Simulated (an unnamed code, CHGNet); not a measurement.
# ZrO2 (model structure, started from the tetragonal ZrO2 type, P4₂/nmc, No. 137, 6 atoms in the cell; like a known high-temperature phase): properties by level of theory

```
level (code)     lattice parameter a (Å)  lattice parameter c (Å)
---------------  -----------------------  -----------------------
CHGNet 0.3.0                         [?]                    5.287
CHGNet-r²SCAN                      3.607                    5.225
r²SCAN (unnamed code)                      [?]                    5.229
```

**Question.** Some entries are withheld; supply them.

**Answer.** 
- CHGNet 0.3.0, lattice parameter a (Å): 3.646
- r²SCAN (unnamed code), lattice parameter a (Å): 3.601

The unnamed code's density-functional and Hartree–Fock values are scalar-relativistic unless marked +SOC, with PAW data made under PBE.

Static lattice: no zero-point or thermal effects.

A model structure was made by putting elements into a prototype or built by hand; here it ended with the formula and space group of a phase in our tables.
